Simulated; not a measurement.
A bare Ru wire along [0001], 13 atoms a period, relaxed period 4.213 Å, atoms relaxed at each strain.

| strain | energy (meV a period) | axial force (nN) |
|---|---|---|
| -0.015 | +25.3 | -1.34 |
| +0.015 | +25.4 | +1.27 |

Computed with PBE (plane waves to 420 eV, PAW). Mesh 1×1×14. No spin polarisation, so a magnetic state wasn't tested. It repeats along c; a and b span vacuum. An idealised model, cut from the bulk lattice. Only distortions within the start's symmetry and period were free. Buckling under compression is shut out by symmetry and the short period. Energies are free energies at a Fermi–Dirac width of 0.05 eV, from the unstrained cell.

Largest distance between nuclei across the axis 5.4 Å.

Problem. Work out the axial stiffness dF/dε in two ways, and what it means for a modulus.

Solution. From the forces: (+1.27 − (-1.34))/0.030 = 87.0 nN. From the energies: (E₊ + E₋)/(ε² c) = 0.0507 eV/(0.015² × 4.213 Å) = 53.49 eV/Å = 85.7 nN. The two agree to within 2 %. A modulus needs an area, which is a convention at this size: a disc as wide as the nuclei (5.4 Å) gives 380 GPa, one 2.5 Å wider 177 GPa.
